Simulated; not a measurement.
**What uniaxial strain ε_xx = +2.00 % does to HfS2**

Take HfS2 in the CdI2 type structure (space group P-3m1, No. 164; a = 3.606 Å, c = 5.768 Å; layered, stacked along the Cartesian z axis) as the base. Axes: x lies along a and z along c of the hexagonal cell.

It is then changed as follows: uniaxial strain ε_xx = +2.00 %, all other strain components held at zero; the atoms relax in the strained cell.

The values are results of PBE-D3(BJ) (PAW; 420 eV plane waves; without spin-orbit coupling), not measurements. k-mesh 11×11×6 (Γ-centred); smearing 0.05 eV (Fermi–Dirac).

```tsv
quantity	base	changed	shift
volume per atom	21.65 Å³	22.08 Å³	+0.43 Å³
space group	P-3m1 (No. 164)	C2/m (No. 12)	–
energy relative to the base (free energy F)	0 meV/atom	+3.7 meV/atom	+3.7 meV/atom
band gap	0.85 eV	0.91 eV	+0.06 eV
gap character	–	indirect, Γ → L₂	–
smallest direct gap	1.81 eV	1.73 eV	-0.08 eV
largest internal atomic displacement	–	0.018 Å	–
stress (xx, yy, zz, yz, xz, xy; compression positive)	–	(-2.72, -0.51, -0.15, 0.07, 0.00, 0.00) GPa	–
```

Spin-orbit coupling, missing from the scalar runs, can matter with Hf. Stability against distortions was not tested. Labels are those of the standard path for the cell's own space group.
